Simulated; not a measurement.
Take NaI in the rock salt structure (space group Fm-3m, No. 225; a = 6.528 Å) as the base. Axes: x, y, z lie along the cube axes.

Method: plane-wave PAW DFT at the PBE level (unnamed code 420 eV), no spin-orbit coupling.

Strains are applied to the cell and any free atomic positions relax.

One change was made to it. Results:

| quantity | base | after |
|---|---|---|
| energy relative to the base (free energy F) | 0 meV/atom | +0.8 meV/atom |
| valence-band top at Γ (three highest levels, from the VBM) | 0.00, 0.00, 0.00 eV | 0.00, 0.00, -0.02 eV |
| pressure (mean of the normal stresses, compression positive) | 0.01 GPa | 0.25 GPa |

Question: Which change produced these results?
A. uniaxial strain ε_zz = −2.50 %
B. uniaxial strain ε_zz = +0.50 %
C. uniaxial strain ε_zz = −1.50 %

Answer: C, uniaxial strain ε_zz = −1.50 %. For comparison, the valence-band top at Γ in the other runs: uniaxial strain ε_zz = +0.50 % gives 0.00, -0.01, -0.01 eV; uniaxial strain ε_zz = −2.50 % gives 0.00, 0.00, -0.03 eV.

With I present, leaving out spin-orbit coupling can change the band edges. The levels and masses belong to the bands next to the band gap. Whether these cells are dynamically stable was not tested.
